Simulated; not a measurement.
Model: Cu(111), 3x3 cell, 3 layers, lowest layer fixed; cell 7.6 x 7.6 Å at 60°; about 4 Å thick over the host's atoms, 9 atoms held. Computed with PBE-D3(BJ) (plane waves to 420 eV, PAW). k mesh 4 x 4 x 1. The slab states were run without spin polarisation. No Hubbard U. Results hold for this slab, coverage and mesh. Electronic energies at 0 K: ends relaxed, saddle points by climbing-image NEB or a search from the band's top, no zero-point energy. The ends were relaxed from one prepared geometry each.

The reaction: the adsorbed fragment of H2S loses a further H (ending with Cu(3)-H(a2), Cu(12)-S(a0), Cu(21)-H(a2), Cu(24)-H(a2)), starting from the product of an earlier step (H2S dissociates at its S-H bond, S on Cu and H on Cu (to a Cu site 2.5 Å from the first)).

Top of the path, atoms near the reaction:

```
atom     x (Å)   y (Å)  z (Å)
------  ------  ------  -----
Cu(0)    7.559  -0.015  5.143
Cu(1)    2.531   1.452  3.068
Cu(3)    1.264   2.194  5.096
Cu(4)    3.790   3.642  3.085
Cu(6)   10.044   4.376  5.124
Cu(9)    2.506  -0.001  5.152
Cu(10)   5.042   1.459  3.058
Cu(12)   3.716   2.162  5.140
Cu(13)   6.292   3.642  3.075
Cu(15)   5.028   4.398  5.253
Cu(16)   7.552   5.824  3.082
Cu(18)   8.811   6.548  5.132
Cu(19)   7.552   1.450  3.065
Cu(21)   6.363   2.133  5.136
Cu(22)   1.259   3.638  3.057
Cu(24)   7.577   4.366  5.148
S(a0)    4.974   2.630  6.904
H(a1)    5.018   5.905  6.126
H(a2)    6.321   3.499  6.245
```

A partial Hessian moves only the atoms 0, 3, 10, 12, 13, 21, a0, a2; the rest stay at rest.

What modes does it give at the top, and is this a first-order saddle within these atoms?

751i, 88, 102, 116, 121, 137, 142, 143, 156, 163, 168, 174, 179, 188, 192, 194, 199, 212, 216, 225, 252, 348, 487, 977 cm^-1. One clearly imaginary mode, so it is.

At the start the same atoms give 40, 102, 107, 131, 132, 140, 143, 154, 160, 167, 173, 175, 178, 189, 192, 194, 203, 212, 217, 225, 296, 367, 514, 2423 cm^-1. What is the zero-point correction to the barrier?

Zero-point correction -0.10 eV, half the sum of the real modes at the top less that at the start, which turns the barrier of 0.35 eV into 0.25 eV.
